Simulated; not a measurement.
**Cubic perovskite LaAlO3 (cubic high-temperature phase): elastic constant C44 by level of theory**

No measured value is used here.

```tsv
level (code)	value (GPa)	cell (Å³/atom)
LDA	170	10.45
PBE	…	11.08
r²SCAN	169	10.86
HSE06	169	10.77
PBE0	170	10.78
```

Q: Complete the blanks.

A: 
- PBE, value (GPa): 151

LDA, PBE, r²SCAN, HSE06, PBE0: the relaxation could not lower the start's symmetry, so the cell can be a saddle point above a distorted one. Each level is taken at its own relaxed cell. Cutoffs differ between the levels. The program's density-functional and Hartree–Fock values are scalar-relativistic unless marked +SOC, with PAW data made under PBE.
